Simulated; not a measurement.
The reference is MoS₂ in the 3R-MoS2 type structure (space group R3m, No. 160; layered, stacked along the Cartesian z axis).

```
CELL_PARAMETERS angstrom
      1.58770     0.91666     6.19534
     -1.58770     0.91666     6.19534
      0.00000    -1.83332     6.19534
ATOMIC_POSITIONS crystal
  Mo 0.00000 0.00000 0.00000
  S  0.75029 0.75029 0.75029
  S  0.58300 0.58300 0.58300
```

Cartesian axes are those of the cell as printed.

Perturbation: uniaxial stress, 3 GPa compression along x; all other stress components relax to zero.

Method: r2SCAN+rVV10, no spin-orbit coupling, earlier PAW set.

Q: Give the band edges at the high-symmetry points of the new zone, measured from its valence-band maximum.

A: 
```tsv
point	valence edge (eV)	conduction edge (eV)
Γ	-1.19	2.20
C	-0.72	1.14
C₂	-0.72	1.14
Y₂	-1.35	1.74
M₂	-1.53	1.78
D	-0.74	1.21
D₂	-0.74	1.21
A	0.00	2.29
L₂	-1.26	1.74
V₂	-1.43	1.78
```

The gap is 1.05 eV, indirect, A → Γ–C (56 % along).

Load acts through the strain it causes; cell and atoms are relaxed under it. Stability under load was not tested beyond the relaxation. Labels are those of the standard path for the cell's own space group.
